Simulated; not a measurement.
The (110) surface of zinc-blende BAs in its 1x1 cell (cut with top plane As + B, bottom plane As + B), outermost plane spacing 1.70 Å in the ideal cut

Computed with HSE06, at the PBE geometry (plane waves to 420 eV, PAW).

Slab: 16 atoms, As8B8, 11.9 Å thick at the start; k 5x3x1, smearing 0.025 eV, dipole-corrected; single point; on the structure that PBE left under its start's symmetry; no spin, no spin-orbit, no U.

The surface energy (mean of both faces) is 1.62 J/m² and the ionisation potential (bulk valence edge below the top vacuum level) comes out as 5.40 eV. The electron affinity (the ionisation potential less the bulk band gap) is 3.56 eV and the cost is about 5 core-minutes (a rough figure).
